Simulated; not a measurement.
Starting structure for a constructed model of the (111) surface of fcc Pt, a pseudomorphic layer of Os in the other hollow (bottom of the slab: a bare face, its two planes held).

```yaml
crystal:
  lattice:
    - [2.80721, 0.00000, 0.00000]
    - [-1.40361, 2.43112, 0.00000]
    - [0.00000, 0.00000, 30.00000]
  atoms:
    - { symbol: Pt, position: [0.33333, 0.66667, 0.26851] }
    - { symbol: Pt, position: [0.66667, 0.33333, 0.34491] }
    - { symbol: Pt, position: [0.00000, 0.00000, 0.42132] }
    - { symbol: Pt, position: [0.33333, 0.66667, 0.49772] }
    - { symbol: Pt, position: [0.66667, 0.33333, 0.57412] }
    - { symbol: Pt, position: [0.00000, 0.00000, 0.65052] }
    - { symbol: Os, position: [0.66667, 0.33333, 0.73149] }
```

Calculation: PBE (plane waves to 420 eV, PAW).

Set-up: 7 atoms, 13.9 Å thick at the start; mesh 15x15x1; 0.1 eV smearing; dipole correction on; 2 atoms held, the rest relaxed; symmetry of the start imposed; no spin, no spin-orbit, no U. Held atoms (counted from 1): 1, 2.

**Question.** Which atoms move most when this structure relaxes, how far, and what energy is gained?

**Answer.** the energy falls by 0.27 eV. In PBE it lies 0.12 eV a 1x1 cell over the lowest computed structure of the same composition (a pseudomorphic layer of Os in the host's stacking). Moves over a fifth of the largest (Å, atoms counted from 1):

```csv
atom,Δx,Δy,Δz
Os7,0.00,0.00,-0.23
Pt6,0.00,0.00,0.05
```

Path of the relaxation:

```
step  E − E_final (eV)  largest force component (eV/Å)
----  ----------------  ------------------------------
1                0.270                           1.704
2                0.040                           1.061
3                0.007                           0.297
4                0.000                           0.040
5                0.000                           0.001
```
